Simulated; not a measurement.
Consider a (111) superlattice of 4 double layers of InP and 5 of InAs (both in the zinc blende type), in-plane lattice that of InAs; the cell holds In9P4As5.

Level of theory: PBE (plane waves to 420 eV, PAW). No spin–orbit coupling; PBE gaps are too small against experiment. Its k-point mesh 9×9×1, Fermi–Dirac width 0.01 eV.

### Question
Predict its period and gap.

### Answer
```
Item                                                                                    Value
----------------------------------------------------------------------  ---------------------
period                                                                                31.35 Å
in-plane lattice vector                                                               4.375 Å
strain of bulk InP held on this lattice, in plane and along the normal  +3.81 %, then -1.99 %
PBE gap of the superlattice over the mesh and listed points off it              under 0.05 eV
```
